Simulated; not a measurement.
A periodic model of alpha quartz, O vacancy: The frame is taken from a snapshot of dynamics held at 1200 K (mean kinetic temperature of the stretch 1248 K), run with the CHGNet potential and a short-range wall. The name is that of the starting crystal, which the dynamics can distort; the cell is held at a set size, which can lie a per cent or two off the relaxed lattice, and any defect was built in by hand and is neutral. The stretch lasted under a few ps.

```xyz
71
Lattice="9.9657 0.0000 0.0000 0.0000 8.6305 0.0000 0.0000 0.0000 10.9350" Properties=species:S:1:pos:R:3 pbc="T T T"
Si     3.6651     2.0109     1.6517
Si     1.2210     2.3344     0.0097
Si     2.4797     8.4629     3.5194
O      0.1220     2.0063     1.1848
O      0.9895     3.3009     4.7812
O      2.9304     0.5044     2.1620
O      2.5916     2.7900     0.6666
O      1.8821     1.0242     4.3865
O      3.8803     3.1414     2.8527
Si     1.1354     6.1802     1.7927
Si     3.5310     6.2557     0.0731
Si     4.8920     3.9729     3.6880
O      2.5324     5.9102     1.1799
O      3.7213     7.5914     4.1354
O      0.2831     4.9243     2.4906
O      0.2881     6.7371     0.7085
O      3.9524     4.7735     4.7666
O      1.4522     7.2836     2.9315
Si     4.1331     2.0816     7.3281
Si     1.5715     2.0522     5.5486
Si     2.5955     0.0767     9.0658
O      0.1958     1.5377     6.4496
O      0.6044     3.5523    10.0273
O      3.8065     0.6727     8.2523
O      2.8421     2.2053     6.3767
O      1.7642     1.0761    10.0171
O      4.5447     3.2454     8.0973
Si     1.2126     6.8270     7.1314
Si     3.8913     6.4118     5.3809
Si     4.8817     4.4766     9.1278
O      2.4695     6.3348     6.1623
O      3.0269     7.3396     9.9746
O      1.0963     5.6937     8.2250
O      9.7417     6.9544     6.5244
O      3.4873     5.0234     9.7938
O      1.4453     8.2200     7.8629
Si     8.6103     2.0277     1.9732
Si     6.3056     2.4305     0.1633
Si     6.9835     8.5597     3.8661
O      5.2592     1.7360     1.2464
O      6.0778     3.1343     4.5498
O      7.7832     0.8281     2.6226
O      7.6521     2.9264     0.9894
O      8.9034     2.9353     3.2720
Si     6.1626     6.3884     1.8441
Si     8.6682     6.4230     0.0249
Si     9.8150     4.0794     3.7198
O      7.7031     5.9353     1.2427
O      8.2260     7.5674     4.3439
O      5.7773     4.9826     2.8218
O      4.9957     6.5910     0.6375
O      9.2516     5.2297     4.7409
O      6.0740     7.6554     2.8967
Si     8.9259     2.4450     7.2203
Si     6.4081     1.7262     5.4068
Si     7.6238     0.4957     9.1376
O      5.4372     1.5232     6.4266
O      5.6565     3.5716    10.2406
O      8.6185     1.4395     8.5556
O      7.8470     2.2729     6.1097
O      6.5634     1.4080     9.8541
O      9.2066     4.0628     7.7742
Si     6.3370     6.8602     7.4662
Si     8.5603     6.4529     5.5408
Si     0.0470     4.7221     8.9307
O      7.2844     6.0387     6.4619
O      8.3274     7.8300    10.1354
O      5.5495     5.6902     8.3854
O      5.0923     7.1539     6.3407
O      8.8888     5.2471     9.8742
O      6.9372     8.1118     8.1479
```

Level of theory: PBE, scalar-relativistic without spin-orbit coupling (plane waves to 420 eV, PAW). Sampling: a 2×2×2 Γ-centred mesh; Fermi-Dirac width 0.01 eV; collinear spin, started from moments on atoms next to the defect (it ended at a net 0.0 μB; no other start was tried, so the spin state can be metastable).

Problem. What static pressure (without the ions' kinetic part) does the frame have on this sampling and cutoff?

Solution. 3.37 GPa

Problem. Give the DFT forces beside those of the CHGNet potential, and the mean absolute difference of the components.

Solution. 
| atom | Fx | Fy | Fz | Fx CHGNet | Fy CHGNet | Fz CHGNet |
|---|---|---|---|---|---|---|
| Si1 | -0.55 | -0.78 | 1.53 | -0.65 | -1.08 | 1.47 |
| Si2 | -1.61 | -0.01 | -1.73 | -1.80 | 0.27 | -1.82 |
| Si3 | -0.80 | -2.92 | -0.50 | -0.88 | -2.91 | -0.40 |
| O4 | -0.56 | -1.15 | -0.09 | -0.46 | -1.17 | -0.09 |
| O5 | -0.85 | 2.90 | -2.03 | -0.82 | 2.94 | -2.01 |
| O6 | 2.61 | 3.81 | -2.85 | 2.69 | 4.09 | -3.01 |
| O7 | 2.44 | -0.08 | 1.55 | 2.55 | -0.03 | 1.62 |
| O8 | 0.02 | -1.91 | -0.33 | 0.07 | -1.78 | -0.23 |
| O9 | -1.83 | -2.36 | -1.51 | -1.84 | -2.35 | -1.59 |
| Si10 | 0.13 | -1.18 | 6.27 | 0.12 | -0.98 | 6.16 |
| Si11 | 0.99 | -1.20 | -4.19 | 0.80 | -1.43 | -4.42 |
| Si12 | 2.50 | 0.83 | 2.56 | 2.38 | 0.78 | 2.51 |
| O13 | 1.27 | -2.15 | 1.16 | 1.32 | -2.20 | 1.24 |
| O14 | 0.17 | -1.07 | 1.85 | 0.08 | -1.10 | 1.92 |
| O15 | 2.49 | 1.32 | -2.63 | 2.53 | 1.33 | -2.63 |
| O16 | -6.30 | 1.79 | -5.54 | -6.54 | 1.71 | -5.52 |
| O17 | 0.55 | 2.99 | 1.23 | 0.53 | 2.94 | 1.26 |
| O18 | -0.25 | 1.13 | 1.68 | -0.22 | 0.98 | 1.67 |
| Si19 | -1.53 | -8.28 | -3.16 | -1.39 | -8.14 | -3.15 |
| Si20 | -5.78 | -0.52 | -0.38 | -5.92 | -0.77 | -0.45 |
| Si21 | -2.79 | -2.90 | 0.27 | -2.85 | -3.16 | 0.32 |
| O22 | 1.14 | 2.05 | 0.70 | 1.28 | 2.03 | 0.64 |
| O23 | 1.02 | -0.19 | -0.77 | 1.00 | -0.32 | -0.76 |
| O24 | 1.59 | 2.18 | -0.72 | 1.75 | 2.29 | -0.93 |
| O25 | 3.12 | 1.13 | 2.16 | 3.19 | 1.15 | 2.19 |
| O26 | -0.68 | 0.38 | 0.24 | -0.67 | 0.26 | 0.26 |
| O27 | 1.41 | 5.91 | 2.87 | 1.34 | 5.66 | 2.66 |
| Si28 | 2.05 | 0.16 | -0.55 | 2.08 | 0.42 | -0.51 |
| Si29 | -0.12 | 0.54 | -0.83 | 0.08 | 0.50 | -0.91 |
| Si30 | -1.78 | -1.01 | 1.49 | -1.97 | -0.83 | 1.55 |
| O31 | -0.64 | 0.54 | 0.45 | -0.61 | 0.51 | 0.41 |
| O32 | -0.66 | 4.01 | -1.52 | -0.72 | 4.29 | -1.51 |
| O33 | 0.33 | -1.63 | 2.09 | 0.27 | -1.56 | 1.98 |
| O34 | -1.79 | 0.74 | -1.28 | -1.89 | 0.55 | -1.32 |
| O35 | 1.53 | -0.27 | 1.37 | 1.74 | -0.37 | 1.46 |
| O36 | 2.23 | 1.16 | 2.00 | 2.33 | 1.14 | 2.06 |
| Si37 | 0.85 | 1.14 | -0.09 | 0.76 | 0.93 | -0.19 |
| Si38 | 0.66 | -0.79 | 0.87 | 0.72 | -0.79 | 0.94 |
| Si39 | 2.73 | 1.24 | -1.18 | 1.90 | 0.88 | -0.88 |
| O40 | -1.11 | 0.22 | -1.00 | -1.06 | 0.26 | -1.05 |
| O41 | -1.33 | -0.80 | -0.73 | -1.28 | -0.47 | -0.65 |
| O42 | -0.12 | -1.13 | 0.14 | -0.08 | -0.96 | 0.14 |
| O43 | -1.23 | -0.94 | -1.12 | -1.23 | -0.88 | -1.10 |
| O44 | -1.79 | -1.63 | -0.31 | -1.71 | -1.48 | -0.25 |
| Si45 | -0.68 | -2.45 | 1.20 | -0.56 | -2.26 | 1.40 |
| Si46 | 2.35 | 2.52 | -0.19 | 2.47 | 2.57 | -0.51 |
| Si47 | 2.54 | 1.06 | 5.14 | 2.45 | 0.90 | 5.09 |
| O48 | -2.31 | 1.38 | 0.19 | -2.31 | 1.40 | 0.30 |
| O49 | -0.73 | -0.10 | 1.55 | -0.55 | -0.01 | 1.34 |
| O50 | 0.95 | 2.82 | -2.47 | 0.89 | 2.89 | -2.57 |
| O51 | 2.37 | -0.14 | 1.44 | 2.38 | -0.10 | 1.50 |
| O52 | -1.08 | -0.66 | 0.19 | -1.04 | -0.69 | 0.21 |
| O53 | -0.68 | -1.36 | -1.36 | -0.26 | -1.27 | -1.42 |
| Si54 | 3.41 | -0.91 | 0.76 | 3.26 | -0.75 | 0.95 |
| Si55 | 8.00 | 3.60 | -8.08 | 7.87 | 2.67 | -8.21 |
| Si56 | -0.44 | -5.22 | 4.43 | -0.49 | -5.22 | 4.56 |
| O57 | -8.35 | -1.48 | 8.00 | -8.25 | -1.26 | 7.96 |
| O58 | -0.25 | 2.79 | 0.03 | -0.28 | 2.84 | 0.09 |
| O59 | 3.98 | 4.01 | -3.11 | 4.10 | 4.12 | -3.34 |
| O60 | -2.62 | -0.25 | -1.04 | -2.54 | -0.01 | -0.83 |
| O61 | -0.88 | -0.56 | 1.48 | -0.85 | -0.71 | 1.42 |
| O62 | -1.87 | -4.66 | -3.56 | -1.90 | -4.83 | -3.68 |
| Si63 | -4.03 | -3.27 | -2.19 | -4.06 | -3.04 | -2.22 |
| Si64 | 1.28 | -0.39 | -1.61 | 1.05 | -0.25 | -1.48 |
| Si65 | 2.63 | -2.13 | 1.95 | 2.83 | -2.02 | 2.09 |
| O66 | 1.35 | -0.08 | -0.18 | 1.37 | -0.21 | -0.24 |
| O67 | -0.63 | 0.94 | 0.42 | -0.62 | 0.73 | 0.51 |
| O68 | 2.12 | 1.60 | -0.35 | 2.19 | 1.55 | -0.38 |
| O69 | -0.74 | -0.66 | -0.42 | -0.75 | -0.80 | -0.37 |
| O70 | -2.42 | 2.23 | 1.71 | -2.45 | 2.31 | 1.84 |
| O71 | -1.00 | 0.12 | -1.40 | -0.85 | 0.27 | -1.07 |
(forces in eV/Å)
Mean absolute difference 0.109 eV/Å against an r.m.s. DFT component of 2.36 eV/Å.
